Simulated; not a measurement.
**InAs: energy against volume**

InAs (zinc blende, F-43m, 29.594 Å³/atom at rest, cube axes along x, y and z) under an equal strain ε along all three axes. PBE in a plane-wave DFT program (PAW, default set), 420 eV, 9×9×9 Γ-centred mesh, Fermi-Dirac smearing 0.05 eV; ions are relaxed within the symmetry of each cell.

Here V stands for volume and E for E less E0.

```csv
volume (Å³/atom),E less E0 (meV/atom),pressure (GPa)
27.010,?,?
27.854,17.51,3.41
28.283,9.68,2.46
28.715,4.23,1.58
29.153,1.05,0.76
29.594,0.00,0.01
30.041,0.97,-0.69
30.491,3.84,-1.34
30.946,8.51,-1.94
31.406,14.88,-2.49
```

**Question.** Fit E against V with the third-order Birch-Murnaghan form, a cubic in V^(-2/3), and predict the withheld value at V = 27.010.

**Answer.** With u = V^(-2/3) - 0.1046, the rows have u = 0.0042282, 0.0031250, 0.0020418, 0.0009710, -0.0000804, -0.0011198, -0.0021405, -0.0031473, -0.0041404. Least squares gives E = 0.008 + 170.7·u + 923633·u² + 3580815·u³. Residuals (row less fit): -0.003, 0.009, -0.008, 0.002, 0.000, 0.000, 0.001, 0.002, -0.001; standard error 0.006 (degrees of freedom: 5). Its minimum lies at u = -0.0000925, so V0 = (0.1045075)^(-3/2) = 29.60. There d²E/du² = 1845000, so B0 = (4/9) × 29.60^(-7/3) × 1845000 × 0.160218 = 48.5 GPa (the last factor turns the table's units into GPa). At the withheld row, u = 0.0064837, so E = 0.008 + 170.7 × 0.0064837 + 923633 × 0.0064837² + 3580815 × 0.0064837³ = 40.919 meV/atom. The calculation gives 40.89 meV/atom, 0.029 meV/atom below the prediction. The row lies outside the fitted rows, so this is an extrapolation. The fitted rows scatter by up to 0.009 meV/atom.

This level leaves no gap over 0.05 eV at strain -3.00, -2.00, -1.50, -1.00, -0.50, 0.00, 0.50, 1.00, 1.50, 2.00 %, where the mesh may be coarse. Other structures, which can take over under pressure, weren't tried. Rows are the converged runs of the series near zero and its far end; series whose fitted rows scatter by over a few per cent of the range, as at a crossing or softening among them, aren't shown in this form.
